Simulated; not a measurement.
SiS2 (Ibam, No. 72) was calculated with r²SCAN0 (PAW).

Settings: plane-wave cutoff 520 eV, 6×6×6 k mesh, Fermi–Dirac smearing 0.01 eV, scalar-relativistic PAW data made under PBE.

Cell (relaxed with PBEsol):

```xyz
6
Lattice="-3.0114 4.6956 2.7725 3.0114 -4.6956 2.7725 3.0114 4.6956 -2.7725" Properties=species:S:1:pos:R:3 pbc="T T T"
Si     0.0000     0.0000     4.1588
Si     0.0000     0.0000     1.3863
S      1.8404     3.5629     2.7725
S      1.1710     1.1327     0.0000
S      1.8404     5.8283     0.0000
S      1.1710    -1.1327     2.7725
```

**Question.** Estimate the band gap, smallest direct gap on the k points sampled and direct gap at Γ that the calculation returns.

**Answer.** 
band gap: 4.96 eV (indirect)
smallest direct gap on the k points sampled: 5.14 eV
direct gap at Γ: 6.09 eV

Note: cell and atoms aren't relaxed at this level (largest force component 0.33 eV/Å, pressure -1.3 GPa).

The computed numbers hold no vibrational or temperature effects.
